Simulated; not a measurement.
## GaSe, thickness series

Consider GaSe in the beta-GaS type structure (space group P6_3/mmc, No. 194; a = 3.7690 Å, c = 15.9597 Å; layered, stacked along the Cartesian z axis).

Free-standing slabs (4 atom(s) a layer) normal to the stacking axis with 15 Å of vacuum; in-plane cell relaxed.

Levels (PAW): PBE-D3(BJ) (420 eV, no spin-orbit coupling); PBEsol-D3(BJ) (420 eV, spin-orbit coupling left out).

The base cell above is that of PBE-D3(BJ); each level relaxes its own structures.

| case | shift of the gap caused by the change, PBE-D3(BJ) | shift of the gap caused by the change, PBEsol-D3(BJ) |
|---|---|---|
| 1 layer | +1.20 eV | +1.50 eV |
| 2 layers | +0.67 eV | ___ |
| 3 layers | +0.43 eV | ___ |

**Question.** Complete the table.

**Answer.** 
- 2 layers, shift of the gap caused by the change, PBEsol-D3(BJ): +0.82 eV
- 3 layers, shift of the gap caused by the change, PBEsol-D3(BJ): +0.49 eV

PBE-D3(BJ) lies below PBEsol-D3(BJ) in every row, by 0.06 eV to 0.30 eV. They put the cases in the same order.

Stability against distortions was not tested.
